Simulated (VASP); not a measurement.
## KF: band gap against strain

KF (rock salt, Fm-3m, 19.909 Å³/atom and stress up to 0.02 GPa in the relaxed cell, cube axes along x, y and z) under an equal strain ε along x and y, with z held. PBE in VASP (plane waves, PAW), 600 eV, 10×10×10 Γ-centred mesh, Gaussian smearing 0.05 eV; ions are relaxed, or left where forces stay under 0.02 eV/Å, within the symmetry of each cell. Gaps are the smallest on the run's k-mesh, which can miss an edge that lies off it, without spin-orbit coupling; in all rows the valence edge lies at Γ and the conduction edge at Γ.

Here s stands for strain and Eg for gap.

| strain (%) | gap (eV) |
|---|---|
| 0.00 | 5.948 |
| 0.50 | 5.895 |
| 1.00 | 5.842 |
| 1.50 | 5.791 |
| 3.00 | ? |

Task: Using a straight line, estimate the missing Eg at s = 3.00 from the other rows, showing the fit.

Result: Means: s 0.75000, Eg 5.8690. About the means, the sum of products is -0.13100 and the sum of squares of s is 1.2500; the slope is their ratio. Least squares gives Eg = 5.9476 - 0.10480·s. Residuals (row less fit): 0.0004, -0.0002, -0.0008, 0.0006; standard error 0.0008 (degrees of freedom: 2). Over these rows the gap moves by -10.48 ± 0.07 eV per unit strain. At the withheld row, Eg = 5.9476 - 0.10480 × 3.0 = 5.6332 eV. The calculation gives 5.641 eV, 0.0078 eV above the prediction (2.5 % of the range of Eg in the table). The row lies outside the fitted rows, so this is an extrapolation. From the scatter of the fitted rows alone, a prediction at this place has a standard error of 0.0018 eV, so the miss is 4.3 times that.

A polynomial of degree 2 through the 6 other runs of the series gives 5.641 there, so most of the miss is curvature that the fit leaves out. Rows are the converged runs of the series near zero and its far end, less any whose ions stayed unrelaxed beside relaxed ones; series whose fitted rows scatter by over a few per cent of the range, as at a crossing or softening among them, aren't shown in this form. Most that stay on the fit to the last digits aren't either.
